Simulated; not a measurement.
## The (111)A surface of zinc-blende InP, from a spin-polarised start (in the relaxation like top atoms buckled by 0.3 Å), In-terminated, 2x2 with 3 OH on 4 top atoms (bottom of the slab: 3 H on 4 bottom sites)

The numbers are results of PBE (plane waves to 420 eV, PAW), not measurements.

Set-up: 41 atoms, 15.3 Å thick at the start with caps and adatoms; mesh 3x3x1; 0.025 eV smearing; dipole correction on; 8 atoms held, the rest relaxed; no symmetry held; spin-polarised from one start with parallel moments (other orders not tried), no spin-orbit, no U. The starting moment vanished. It is one candidate, not shown to be the stable structure of the face.

```yaml
gap_of_the_slab_on_its_k_mesh: 0.86 eV
highest_filled_level_below_the_top_vacuum_level: 6.56 eV
energy_released_by_relaxation: 1.25 eV
magnetic_moment_of_the_cell: 0.00 μB
cost: very roughly 3 core-hours
```
